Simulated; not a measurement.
Adsorption energy and surface dipole of O on the 1x1 (100) surface of rock-salt TiN (cut with top plane N + Ti), one in a 2x2 cell, started at the site 'top Ti', worked from the runs' numbers; total energies count from the potentials' own zero.

Host crystal: rock-salt TiN, a metal or without a clear band gap (PBE).

Calculation: PBE (plane waves to 420 eV, PAW).

Slab: 33 atoms, 6.5 Å thick at the start under the adsorbate (thin: gaps and levels are the slab's own); k 5x5x1, smearing 0.1 eV, dipole-corrected; 16 atoms held, the rest relaxed; start symmetry kept, larger cells not searched; spin-polarised, no spin-orbit, no U, no dispersion correction. The starting moment vanished. At the end it is bonded to Ti. In PBE it is, or lies within 0.03 eV of, the lowest of the starts that converged.

```csv
quantity,value
slab with the adsorbate,-46755.726 eV
"clean slab, same cell and mesh",-46187.872 eV
"reference, ½ O2(g)",-564.968 eV
area of the cell,36.07 Å²
change of the step from the bottom to the top vacuum level,2.638 eV
```

What is the adsorption energy against this reference?

E(slab + adsorbate) − E(slab) − E(reference) = -2.88 eV, so in this state the adsorbate is more stable than in the reference, at a coverage of 2.77 a nm².

What dipole does adsorption add to the slab along the outward normal (Helmholtz relation, ε₀ = 0.005526 e/(V·Å))?

p = −ε₀·A·ΔV = -0.526 e·Å = -2.53 D; its negative end points to the vacuum, which raises the vacuum level.
